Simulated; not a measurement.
## ZrSi2 under a change: strain tensor (xx, yy, zz, yz, xz, xy) = (−1.37, +1.37, −0.90, +1.54, +0.83, +0.30) %

The parent structure is ZrSi2 (space group Cmcm, No. 63; a = 3.704 Å, b = 14.792 Å, c = 3.679 Å). Axes: x, y, z lie along a, b, c of the conventional cell.

Modification: the symmetric strain tensor [-0.0137 0.0030 0.0083; 0.0030 0.0137 0.0154; 0.0083 0.0154 -0.0090]; the atoms relax in the strained cell.

Computed with PBE (PAW; 420 eV plane waves; no spin-orbit coupling). k-mesh 13×13×13 (Γ-centred); smearing 0.05 eV (Fermi–Dirac).

```csv
quantity,base,changed,shift
volume per atom,16.80 Å³,16.64 Å³,-0.16 Å³
space group,Cmcm (No. 63),P-1 (No. 2),–
shortest interatomic distance,2.420 Å,2.372 Å,-0.048 Å
energy relative to the base (free energy F),0 meV/atom,+12 meV/atom,+12 meV/atom
"pressure (mean of the normal stresses, compression positive)",0.0 GPa,2.0 GPa,+2.0 GPa
band gap,zero,zero,–
largest internal atomic displacement,–,0.015 Å,–
"stress (xx, yy, zz, yz, xz, xy; compression positive) (rough)",–,"(3.2, -0.6, 3.3, -3.4, -2.2, -0.6) GPa",–
```

Final structure:

```yaml
crystal:
  lattice:
    - [1.80466, -7.49185, -0.09853]
    - [1.84904, 7.50297, 0.12927]
    - [0.03054, 0.05666, 3.64583]
  atoms:
    - { symbol: Si, position: [0.94821, 0.05265, 0.74898] }
    - { symbol: Si, position: [0.05179, 0.94735, 0.25102] }
    - { symbol: Si, position: [0.24965, 0.75005, 0.74797] }
    - { symbol: Si, position: [0.75035, 0.24995, 0.25203] }
    - { symbol: Zr, position: [0.60557, 0.39343, 0.74878] }
    - { symbol: Zr, position: [0.39443, 0.60657, 0.25122] }
```

Without a gap, meshes like the base's 13×13×13 leave anisotropic stresses uncertain by several tenths of a GPa, and small strain energies with them. Stability against distortions was not tested. The final runs are not spin-polarised.
